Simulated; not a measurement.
Start from CrCuO2 (space group R-3m, No. 166; a = 3.013 Å, c = 17.112 Å (hexagonal axes); ferromagnetic). Axes: x lies along a and z along c of the hexagonal cell.

Method: PBE (PAW; 420 eV plane waves; scalar-relativistic without spin-orbit coupling).

Strains are applied to the cell and any free atomic positions relax; under biaxial strain the out-of-plane vector relaxes too.

One change was made to it. Results:

| quantity | base | after |
|---|---|---|
| gap character | indirect, S₂–F (12 % along) → k = (0.077, 0.385, 0.385) in the run's primitive reciprocal basis | indirect, H₂ → L |
| smallest direct gap | 1.29 eV | 1.17 eV |
| band gap | 1.08 eV | 0.97 eV |
| energy relative to the base (free energy F) | 0 meV/atom | +14 meV/atom |

**Question.** Which of these changes matches the shifts?
(A) biaxial strain −2.79 %, plane normal [001], relaxed out of plane
(B) strain tensor (xx, yy, zz, yz, xz, xy) = (−0.58, +3.30, −1.03, −0.48, +1.37, −1.24) %
(C) isotropic strain −1.36 %

**Answer.** A, biaxial strain −2.79 %, plane normal [001], relaxed out of plane. For comparison, the gap character in the other runs: isotropic strain −1.36 % gives indirect, S₂–F (13 % along) → L; strain tensor (xx, yy, zz, yz, xz, xy) = (−0.58, +3.30, −1.03, −0.48, +1.37, −1.24) % gives indirect, k = (0, 0.385, -0.385) in the run's primitive reciprocal basis → k = (0.385, 0.385, 0.077) in the run's primitive reciprocal basis.

No phonon test of stability was made. No Hubbard U is applied and the magnetic state is the run's own (CrCuO2 ferromagnetic); other magnetic orders, which need larger cells, were not tried and can change the gap. A gap here joins edges of opposite spin (a spin-flip gap). Labels are those of the standard path for the cell's own space group.
